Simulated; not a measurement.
**A constructed model of the (111) surface of fcc Al, a layer of Ge in place of the second plane (bottom of the slab: a bare face, its two planes held)**

Method: PBE (plane waves to 420 eV, PAW).

Set-up: 6 atoms, 11.7 Å thick at the start with caps and adatoms (thin: gaps and levels are the slab's own); mesh 15x15x1; 0.1 eV smearing; dipole correction on; 2 atoms held, the rest relaxed; held to the start's symmetry, so lower structures may exist; no spin, no spin-orbit, no U. It is one candidate, not shown to be the stable structure of the face.

* **work function of the top face**: 3.90 eV
* **energy released by relaxation**: 0.013 eV
* **cost**: about 40 core-seconds (a rough figure)
